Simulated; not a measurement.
## SnSe2: uniaxial strain ε_zz = −2.00 %

The reference is SnSe$_{2}$ in the CdI2 type structure (space group P-3m1, No. 164; a = 3.8402 Å, c = 6.0066 Å; layered, stacked along the Cartesian z axis). Axes: x lies along a and z along c of the hexagonal cell.

Now apply this change: the cell is compressed by 2.00 % along z with no lateral relaxation, atoms relaxed at fixed cell.

Calculations: Kohn–Sham DFT with the PBE-D3(BJ) functional, run with PAW and 420 eV plane waves, scalar-relativistic without spin-orbit coupling. k-mesh 10×10×6 (Γ-centred); smearing 0.05 eV (Fermi–Dirac).

- Space group: P-3m1 (No. 164) (base P-3m1 (No. 164))
- Energy relative to the base (free energy F): +1.1 meV/atom
- Pressure (mean of the normal stresses, compression positive): 0.50 GPa (base 0.00 GPa)
- Band gap: 0.22 eV (base 0.36 eV)
- Gap character: indirect, K–Γ (79 % along) → k = (0, 0.400, 1/3) in the run's primitive reciprocal basis (base indirect, K–Γ (79 % along) → k = (0, 0.400, 1/3) in the run's primitive reciprocal basis)
- Smallest direct gap: 0.70 eV (base 0.82 eV)
- Width of the top valence band: 2.23 eV (base 1.99 eV)
- Electron mass: 0.17 mₑ along x, 0.64 mₑ along y, 0.20 mₑ along z (off the special points)
- Largest internal atomic displacement: 0.028 Å
- Stress (xx, yy, zz, yz, xz, xy; compression positive): (0.41, 0.41, 0.69, 0.00, 0.00, 0.00) GPa

Masses are band curvatures over ±0.01 Å⁻¹ around the edge. Whether these cells are dynamically stable was not tested. The zero or small gap of SnSe2 under uniaxial strain ε_zz = −2.00 % can change with the level of theory.
